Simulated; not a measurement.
Input and output of a self-consistent single point for a (100) slab of Cu3N (cut from a parent of space group no. 221; 12 atoms in the cell) (unnamed code).

Computed with revPBE, PAW files made with PBE (plane waves; the unnamed code).

```
CELL_PARAMETERS angstrom
      3.83951     0.00000     0.00000
      0.00000     3.83951     0.00000
      0.00000     0.00000    25.53680
ATOMIC_POSITIONS crystal
  Cu 0.00000 0.50000 0.38796
  Cu 0.00000 0.00000 0.31327
  Cu 0.50000 0.00000 0.38796
  Cu 0.00000 0.50000 0.53735
  Cu 0.00000 0.00000 0.46265
  Cu 0.50000 0.00000 0.53735
  Cu 0.00000 0.50000 0.68673
  Cu 0.00000 0.00000 0.61203
  Cu 0.50000 0.00000 0.68673
  N  0.00000 0.00000 0.38796
  N  0.00000 0.00000 0.53735
  N  0.00000 0.00000 0.68673
```

Reference input (self-consistent single point, DFT, LDA (PW92), plane waves, PAW files made with PBE): basis.ecutwfc = 30.9 Ry; kpoints.mp_grid.grid = 7 7 1; hamiltonian.xc = lda; hamiltonian.pseudopotentials = {kind: paw} (the program's default PAW files); scf.occupations.method = methfessel_paxton; scf.occupations.width = 0.01 Ry. This run's input differs from it in these lines:

Unnamed-code input:
```diff
@@ -25,3 +25,3 @@
 hamiltonian:
-  xc: lda
+  xc: revpbe
   pseudopotentials:
```

Output (repeated stretches shortened):

```
SCF iter   1: F=—  HF=-60823.602463 eV  |F-HF|=—  |Δ(HF+E_count)|=         —  Δρ=1.53e-1  dr2=7.55e1  ethr=3.10e-3  ⟨swp⟩=6.5  Hψ=4376  notcnv=0  defer=13
all-band conjugate gradients solve this SCF's bands
preconditioner: auto → LDOS
SCF iter   2: F=—  HF=-60907.195899 eV  |F-HF|=—  |Δ(HF+E_count)|=    8.36e1  S|Δr|=    0.00e0  Δρ=3.36e-1  dr2=7.86e2  ethr=3.10e-3  ⟨swp⟩=4.9  Hψ=3512  notcnv=0  defer=117  recentre
   [... lines left out ...]
SCF iter  17: F=—  HF=-60809.906939 eV  |F-HF|=—  |Δ(HF+E_count)|=   7.32e-7  S|Δr|=    0.00e0  Δρ=1.40e-5  dr2=7.29e-7  ethr=8.52e-10  ⟨swp⟩=2.0  Hψ=1434  notcnv=0  defer=122
SCF iter  18: F=—  HF=-60809.906939 eV  |F-HF|=—  |Δ(HF+E_count)|=   3.77e-7  S|Δr|=    0.00e0  Δρ=1.07e-5  dr2=4.11e-7  ethr=3.92e-10  ⟨swp⟩=2.0  Hψ=1464  notcnv=0  defer=122
SCF iter  19: F=-60809.906940 eV  HF=-60809.906940 eV  |F-HF|=2.48e-7  |Δ(HF+E_count)|=   4.19e-7  S|Δr|=    0.00e0  Δρ=4.24e-6  dr2=7.59e-8  ethr=5.38e-11  ⟨swp⟩=13.8  Hψ=6105  notcnv=0
SCF 1 converged in 19 iterations: F = -60809.906940 eV  dr2 = 7.59e-8
Stability not checked (fill_not_monotonic)
Free energy (F): -60809.906940 eV
Internal energy: -60809.899744 eV  (E = F + TS)
E sigma→0 (E₀):  -60809.905141 eV
Entropy (-TS):   -0.007196 eV (-0.600 meV/atom)
Fermi energy:    2.491434 eV
--- Forces (eV/Å), atoms counted from 1 ---
  atom   1  Cu    -0.00000000     0.00000000    -0.10086815
  atom   2  Cu    -0.00000000     0.00000000    -0.21823987
  atom   3  Cu     0.00000000     0.00000000    -0.10086815
  atom   4  Cu    -0.00000000     0.00000000    -0.01516705
   [... lines left out ...]
  atom  12  N      0.00000000     0.00000000    -0.04114041
--- Stress (GPa, compression-positive) ---
       -0.423498       0.000000       0.000000
        0.000000      -0.423498       0.000000
        0.000000       0.000000       1.179963
  P = ⅓ Tr σ = 0.1110 GPa (1.110 kbar)
  The stress holds the Pulay correction. Without it, at fixed plane waves, as pw.x and ABINIT print it: P = 0.0150 GPa
```

The run converged in 19 iterations. Against the reference run the largest force goes from 0.973 to 0.380 eV/Å.

The starting cell comes from a database of computed structures (which also holds hypothetical and non-ambient phases and stackings), without a prior relaxation at this level. The slab is cut from that crystal, and its faces are unrelaxed. Its lattice was rescaled in the plane by a random factor within 2.5 % of one. Spin polarisation is off. The two faces of this cut differ, and no dipole correction was used.

Cost on one core of a shared machine: roughly 50 s.
